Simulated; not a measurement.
**Pressure series in NbN**

The reference is NbN in the rock salt structure (space group Fm-3m, No. 225).

```xyz
2
Lattice="0.0000 2.2056 2.2056 2.2056 0.0000 2.2056 2.2056 2.2056 0.0000" Properties=species:S:1:pos:R:3 pbc="T T T"
N      0.0000     0.0000     0.0000
Nb     2.2056     2.2056     2.2056
```

Cell and atoms are relaxed at each pressure.

The values are results of r2SCAN (PAW, without spin-orbit coupling), not measurements.

Notes on the quantities. enthalpy: H = E + PV relative to the base's energy.

```csv
case,density,shortest interatomic distance,enthalpy
base,8.27 g/cm³,2.206 Å,–
pressure −2 GPa,8.22 g/cm³,2.210 Å,-0.13 eV/atom
pressure −1 GPa,8.25 g/cm³,2.208 Å,-0.07 eV/atom
pressure 1.8 GPa,8.32 g/cm³,2.202 Å,+0.12 eV/atom
pressure 4.2 GPa,8.38 g/cm³,2.196 Å,+0.28 eV/atom
pressure 9 GPa,8.49 g/cm³,2.186 Å,+0.59 eV/atom
pressure 18 GPa,8.70 g/cm³,2.169 Å,+1.17 eV/atom
pressure 30 GPa,8.95 g/cm³,2.149 Å,+1.93 eV/atom
pressure 45 GPa,9.23 g/cm³,2.126 Å,+2.84 eV/atom
pressure 60 GPa,9.50 g/cm³,2.107 Å,+3.73 eV/atom
```

Load acts through the strain it causes; cell and atoms are relaxed under it. Whether these cells are dynamically stable was not tested. Competing high-pressure phases were not computed. All final runs are without spin polarisation.
